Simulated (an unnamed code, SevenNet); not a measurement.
# How the equilibrium lattice constant a of rock-salt LaN moves with the method

No measured value is used here.

```
level (code)            value (Å)
----------------------  ---------
SevenNet-0                  5.306
LDA (unnamed code)                5.217
PBE (unnamed code)                5.311
PBEsol (unnamed code)             5.252
PBEsol+SOC (unnamed code)         5.251
PBE-D3(BJ) (unnamed code)         5.269
PBE-D4 (unnamed code)             5.266
PBEsol-D3(BJ) (unnamed code)      5.208
rVV10 (unnamed code)              5.341
r²SCAN-D4 (unnamed code)          5.291
r²SCAN+rVV10 (unnamed code)       5.290
HSE06 (unnamed code)              5.287
```

Cutoffs and k meshes differ between the levels. The unnamed code's density-functional and Hartree–Fock values are scalar-relativistic unless marked +SOC, with PAW data made under PBE.

Machine-learned potentials (SevenNet-0) are trained on DFT data: a solid inside that data is no test of them.

The unnamed code is an electronic-structure program.
